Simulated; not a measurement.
# HgTe (P3₁21, No. 152, 6 atoms in the cell; start mp-358; a measured phase of this formula has another space group): smallest direct gap on the k points sampled by level of theory

No measured value is used here.

```json
[
 {"level (code)": "LDA", "value (eV)": "0.59", "cell (Å³/atom)": "28.60"},
 {"level (code)": "PBEsol", "value (eV)": "0.56", "cell (Å³/atom)": "29.86"},
 {"level (code)": "r²SCAN", "value (eV)": "1.14", "cell (Å³/atom)": "32.81"},
 {"level (code)": "dielectric-dependent PBEsol hybrid", "value (eV)": "0.73", "cell (Å³/atom)": "29.86"},
 {"level (code)": "HSE06", "value (eV)": "1.04", "cell (Å³/atom)": "29.86"},
 {"level (code)": "PBE0", "value (eV)": "1.59", "cell (Å³/atom)": "29.86"},
 {"level (code)": "r²SCAN0", "value (eV)": "1.77", "cell (Å³/atom)": "29.86"}
]
```

At these levels the smallest gap is indirect and lower: LDA 0.35, PBEsol 0.34, r²SCAN 0.97, dielectric-dependent PBEsol hybrid 0.51, HSE06 0.79, PBE0 1.34, r²SCAN0 1.50 eV. Computed values are for a static lattice. Levels without +SOC have no spin–orbit coupling; where heavier elements are present it shifts gaps, mostly down, and can invert bands.  The dielectric-dependent PBEsol hybrid took an exact-exchange fraction of 0.050 (1/ε∞ as computed). Values are at the PBEsol cell; LDA at the level's own relaxed cell; PBEsol at the level's own equilibrium cell; r²SCAN at the level's own equilibrium cell. Cutoffs and k meshes differ between the levels. The program's density-functional and Hartree–Fock values are scalar-relativistic unless marked +SOC, with PAW data made under PBE.

A start named mp-… is a Materials Project structure, which need not be a measured phase.

The program is a code for electronic structure.
